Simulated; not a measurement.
## Element substitutions in hypothetical CdI2 type HfO2

Base system: HfO$_{2}$ in the CdI2 type structure (space group P-3m1, No. 164; a = 3.2266 Å, c = 4.5562 Å; a hypothetical phase, not in the database extracts checked; layered, stacked along the Cartesian z axis).

Each row replaces one element on all its sites; cell and atoms are relaxed.

Calculations: r2SCAN+rVV10, scalar-relativistic without spin-orbit coupling.

```csv
case,lattice parameter a,c/a ratio
base,3.227 Å,1.412
Hf → Al,2.894 Å,___
O → F,2.903 Å,1.840
Hf → Ta,3.049 Å,___
```

Task: Complete the table.

Result: 
- Hf → Al, c/a ratio: 1.402
- Hf → Ta, c/a ratio: 1.516

Other magnetic orders, which the real material may have, were not ruled out. Stability against distortions was not tested. As relaxed here, AlO2 and HfF2 are hypothetical phases, not in the database extracts checked. No Hubbard U is applied, and correlation can decide whether such a compound is a metal. AlO2 (moments on the oxygen atoms) and TaO2 are ferromagnetic in the final run; the other runs are not spin-polarised. HfF2 changed shape or symmetry markedly on relaxing and may have left the parent's structure type.
